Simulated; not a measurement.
Parameter sweep on a (001) slab of FeCo (cut from a parent of space group no. 221; 8 atoms in the cell)

```
CoFe
1.0
    2.88162     0.00000     0.00000
    0.00000     2.88162     0.00000
    0.00000     0.00000    21.93660
Fe Co
4 4
Direct
  0.00000   0.00000   0.33823
  0.00000   0.00000   0.46765
  0.00000   0.00000   0.59707
  0.00000   0.00000   0.72649
  0.50000   0.50000   0.27352
  0.50000   0.50000   0.40294
  0.50000   0.50000   0.53236
  0.50000   0.50000   0.66178
```
Moments meant for the start (each program seeds them in its own way; μB, in the order of the atoms Fe Fe Fe Fe Co Co Co Co): 4.0 4.0 4.0 4.0 3.0 3.0 3.0 3.0.

Base run A: PBE, self-consistent single point.

Its settings: basis.ecutwfc = 420 eV; kpoints.mp_grid.grid = 8 8 1; hamiltonian.xc = pbe; hamiltonian.pseudopotentials = {kind: paw} (the program's default PAW files); magnetization.spin_polarized = true; scf.occupations.method = gaussian; scf.occupations.width = 0.136 eV.

The starting cell comes from a database of computed structures (which also holds hypothetical and non-ambient phases and stackings), without a prior relaxation at this level. The slab is cut from that crystal, and its faces are unrelaxed. Its lattice was rescaled in the plane by a random factor within 2.5 % of one. The magnetic order is the one reached from the typed start; others were not searched systematically. The two faces of this cut differ, and no dipole correction was used. In the base run, forces exceed 1 eV/Å.

ΔF is the free energy per atom less that of run A. A dash stands where there is no value to compare (another energy zero or no entropy term, no result, no spin, no clean gap, or a mesh too coarse for one). 

These are the values that this program gave, and no reference: magnetic slabs can end in a higher state.

Runs:
- B: run without spin; magnetization.spin_polarized: true → default; starting moments removed
- C: parallel starting moments (0.2 0.2 0.2 0.2 0.15 0.15 0.15 0.15 μB)
- D: parallel starting moments (1 1 1 1 0.75 0.75 0.75 0.75 μB)
- E: parallel starting moments (6 6 6 6 4.5 4.5 4.5 4.5 μB)
- F: opposed starting moments (4 -4 4 4 3 -3 -3 -3 μB)
- G: non-collinear run, moments along x (4 4 4 4 3 3 3 3 μB); magnetization.spin_polarized: true → default; magnetization.noncollinear: default → true; spin_axis: default → 1 0 0

```csv
run,ΔF (meV/atom),largest force (eV/Å),size of the net moment (μB/atom)
A,0.00,1.096,2.31
B,660.4,1.868,–
C,0.00,1.096,2.31
D,0.00,1.096,2.31
E,0.00,1.096,2.31
F,0.00,1.096,2.31
G,0.00,1.096,2.31
```

Run B against A: The free energy rises by 660 meV/atom, the largest force goes from 1.096 to 1.868 eV/Å and the net moment of 2.31 μB/atom is absent without spin.

Run G against A: The free energy is nearly the same (within 1 meV/atom), the largest force stays at 1.096 eV/Å and the size of the net moment stays at 2.31 μB/atom.

Left out of this page: 3 runs of the series stopped by limits of time or memory.

Keys are those of the program.
